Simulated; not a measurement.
**Alloy series in Ge**

Base system: Ge in the diamond structure (space group Fd-3m, No. 227; a = 5.762 Å).

The other end (x = 1) is Sn in the diamond structure (space group Fd-3m, No. 227): 36.85 Å³/atom, gap zero.

Sn replaces a fraction x of Ge; each row is one arrangement (x, atoms in the cell, starting space group or random), fully relaxed.

The values are results of plane-wave PAW DFT at the PBE level (unnamed code 420 eV), no spin-orbit coupling, not measurements.

Notes on the quantities. mixing energy: to 0.01 eV only: unlike meshes or grids.

```tsv
variant	mixing energy	volume per atom
base	–	23.91 Å³
x(Sn) = 0.333, 6 atoms, P-3m1	+0.09 eV/atom	28.14 Å³
x(Sn) = 0.375, 8 atoms, Amm2	+0.06 eV/atom	28.54 Å³
x(Sn) = 0.5, 8 atoms, C2/m	(withheld)	(withheld)
x(Sn) = 0.5, 6 atoms, P3m1	+0.08 eV/atom	30.28 Å³
x(Sn) = 0.625, 8 atoms, Cm	+0.04 eV/atom	31.62 Å³
x(Sn) = 0.625, 8 atoms, Pm	+0.03 eV/atom	31.65 Å³
x(Sn) = 0.667, 6 atoms, P-3m1	+0.09 eV/atom	32.58 Å³
x(Sn) = 0.75, 8 atoms, Cm	+0.03 eV/atom	33.32 Å³
x(Sn) = 0.833, 6 atoms, I-4m2	+0.03 eV/atom	34.53 Å³
```

Q: Fill in the withheld entries from the trend.

A: 
- x(Sn) = 0.5, 8 atoms, C2/m, mixing energy: +0.05 eV/atom
- x(Sn) = 0.5, 8 atoms, C2/m, volume per atom: 29.94 Å³

Each cell is one ordered arrangement of few atoms, which overstates ordering effects compared with a random alloy. No phonon test of stability was made. All final runs are without spin polarisation. A zero or small gap of Ge and Sn5Ge3 can be the functional's error rather than a property of the material.
